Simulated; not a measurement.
MgTe in the zinc blende type, held in plane at the (001) lattices named and relaxed along the normal at PBE; tensile side. Left out are strains over 5 %, unequal in-plane strains and gaps under 0.1 eV.

The numbers are results of PBE (plane waves to 420 eV, PAW), not measurements. Spin–orbit coupling is left out; with elements this heavy it can move edges by tenths of an eV.

| in-plane lattice of | in-plane strain (%) | PBE gap (eV) |
|---|---|---|
| CdTe | 1.660 | 2.21 |
| InSb | 2.020 | 2.18 |
| CdTe +1 % | 2.680 | 2.14 |
| MgTe +3 % | 3.000 | withheld |
| CdTe +2 % | 3.700 | 2.07 |

**Question.** Fit y = a + b x to the rows shown by least squares, with x the second column and y the third, and predict the withheld row.

**Answer.** The fit gives a = 2.320 and b = -0.0675, with a root-mean-square miss of 0.002 on the rows shown. At x = 3.000 it predicts 2.12; the run gives 2.12, a miss of 0.00.
